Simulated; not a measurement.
**zinc-blende BP: the defect B vacancy + Si on the B site**

The numbers are results of PBE, PAW (plane waves to 420 eV), not measurements. Cell: 64 sites, 2×2×2; final energies on a 2×2×2 shifted mesh. Sites at the start: the B site; B 3.22 Å away. Finite-size correction: monopole term and site-potential alignment. Dielectric constants: PBE linear response of the host. Host gap at this level: 1.25 eV. Finite-size and sampling errors can reach tenths of an eV here. PBE underestimates the host's gap, which shifts levels and can delocalise carriers. Spin–orbit coupling is left out. Each state is the lowest found from its start.

Formation energies E_f are given with the Fermi level at the valence-band maximum. Chemical conditions: P-rich (Δμ(B) = -0.86 eV, Δμ(Si) = -0.45 eV, bounded by SiP2 (Pbam); only phases computed here count, gases as isolated molecules at 0 K). Reference phases: B: alpha boron, Si: silicon.

```json
[
 {"charge": "0", "moment (μB)": "not spin-polarised", "largest move off a lattice site (Å)": "0.39", "image correction with alignment (eV)": "0.00", "E_f, P-rich (eV)": "3.80", "above the lowest spin state (eV)": "0.00"},
 {"charge": "0†", "moment (μB)": "1.0", "largest move off a lattice site (Å)": "0.38", "image correction with alignment (eV)": "0.00", "E_f, P-rich (eV)": "3.82", "above the lowest spin state (eV)": "0.01"},
 {"charge": "−1", "moment (μB)": "1.0", "largest move off a lattice site (Å)": "0.37", "image correction with alignment (eV)": "0.21", "E_f, P-rich (eV)": "4.57", "above the lowest spin state (eV)": "0.00"},
 {"charge": "−2†", "moment (μB)": "not spin-polarised", "largest move off a lattice site (Å)": "0.36", "image correction with alignment (eV)": "0.77", "E_f, P-rich (eV)": "–", "above the lowest spin state (eV)": "0.00"}
]
```

† Not settled in this cell, so no level is given: charge −2: level within 0.1 eV of a band edge or past it; charge 0 with 1.0 μB: the cell has an even number of electrons, so this odd moment means partly filled levels, not a true spin state of the defect.

Starting moments that weren't kept: charge 0 began with 2 μB and ended with 1.0.

Transition levels above the valence-band maximum: ε(0/−1) = 0.76 eV. On the lower envelope of the bound states, inside the gap: (0/−1) at 0.76 eV.

Flagged in the runs: a doubtful potential alignment, a strain field that reaches the edge of the cell.

All states together cost around 30 core-minutes (rough).
